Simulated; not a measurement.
We look at the surface energy of the MoP(0001) slab, the mean of its two faces. Reaction: 10 MoP (P-6m2) → cell A.

Cell A: a slab of MoP (P-6m2) cut along (0001), 20 atoms, hexagonal cell of 3.24 Å (9.1 Å²), symmetry P3m1 within 0.02 Å, 30.3 Å thick under 16 Å of vacuum, in-plane vectors held at the crystal's; planes from bottom to top: (P | Mo) × 10, its two faces unlike (dipole correction applied); all atoms within 0.5 Å of the crystal's sites, in a cell too small to show a reconstruction; the host is a cell from a database of computed structures that this text hasn't matched to a measured one; spin state with PBE: run without spin, k-point mesh 11×11×1.
```xyz
20
Lattice="3.2416 0.0000 0.0000 -1.6208 2.8073 0.0000 0.0000 0.0000 46.3432" Properties=species:S:1:pos:R:3 pbc="T T T"
Mo     3.2416     0.0000     9.5756
P      0.0000     1.8715     7.9955
Mo     3.2416     0.0000    12.7910
P      0.0000     1.8715    11.2038
Mo     3.2416     0.0000    15.9806
P      0.0000     1.8715    14.3770
Mo     3.2416     0.0000    19.1735
P      0.0000     1.8715    17.5706
Mo     3.2416     0.0000    22.3693
P      0.0000     1.8715    20.7695
Mo     3.2416     0.0000    25.5648
P      0.0000     1.8715    23.9661
Mo     3.2416     0.0000    28.7627
P      0.0000     1.8715    27.1630
Mo     3.2416     0.0000    31.9613
P      0.0000     1.8715    30.3639
Mo     3.2416     0.0000    35.1634
P      0.0000     1.8715    33.5795
Mo     3.2416     0.0000    38.2538
P      0.0000     1.8715    36.8468
```

Reference: MoP (P-6m2), 2 atoms in the cell, the relaxed perfect crystal repeated, atoms not moved again; this is a cell from a database of computed structures that this text hasn't matched to a measured one; spin state with PBE: run without spin, k-point mesh 11×11×9 on the run's own vectors.

Plane-wave PAW calculations with the program, its default PAW set, cutoff 420 eV. The structures are at rest with PBE, within the held lattices. Neutral cells; Fermi-Dirac smearing of at most 0.05 eV in the solids, energies taken to zero width. Larger cells are relaxed from a start prepared with the learned potential CHGNet till forces fall under 0.03 eV/Å, which some starts already meet. A dispersion term (D3(BJ), or D4 for r2SCAN) was computed beside these levels and is taken off wherever the name lacks it. Nuclei at rest; no vibrational terms. Cells are local rest points, mostly with their start's symmetry. Values are for these cell sizes.

Estimate the value that PBE returns for this input.

2.78 J/m², for 10 MoP (P-6m2) → cell A.
